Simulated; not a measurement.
Starting structure for a constructed model of the (111) surface of fcc Ni, ferromagnetic, a layer of V in place of the second plane (bottom of the slab: a bare face, its two planes held).

```
CELL_PARAMETERS angstrom
      2.48857     0.00000     0.00000
     -1.24429     2.15517     0.00000
      0.00000     0.00000    27.00000
ATOMIC_POSITIONS crystal
  Ni 0.33333 0.66667 0.30542
  Ni 0.66667 0.33333 0.38067
  Ni 0.00000 0.00000 0.45593
  Ni 0.33333 0.66667 0.53118
  V  0.66667 0.33333 0.61288
  Ni 0.00000 0.00000 0.69458
```

Method: PBE (plane waves to 420 eV, PAW).

Slab: 6 atoms, 10.5 Å thick at the start; k 17x17x1, smearing 0.1 eV, dipole-corrected; 2 atoms held, the rest relaxed; symmetry of the start imposed; spin-polarised, no spin-orbit, no U. Held atoms (counted from 1): 1, 2.

**Question.** Which atoms move most when this structure relaxes, how far, and what energy is gained?

**Answer.** the energy falls by 0.082 eV. The run ends with a moment of 2.1 μB a cell. It is one candidate, not shown to be the stable structure of the face. Moves over a fifth of the largest (Å, atoms counted from 1):

| atom | Δx | Δy | Δz |
|---|---|---|---|
| Ni6 | 0.00 | 0.00 | -0.20 |
| V5 | 0.00 | 0.00 | -0.06 |

Path of the relaxation:

```tsv
step	E − E_final (eV)	largest force component (eV/Å)
1	0.082	0.727
2	0.009	0.280
3	0.000	0.069
4	0.000	0.005
```
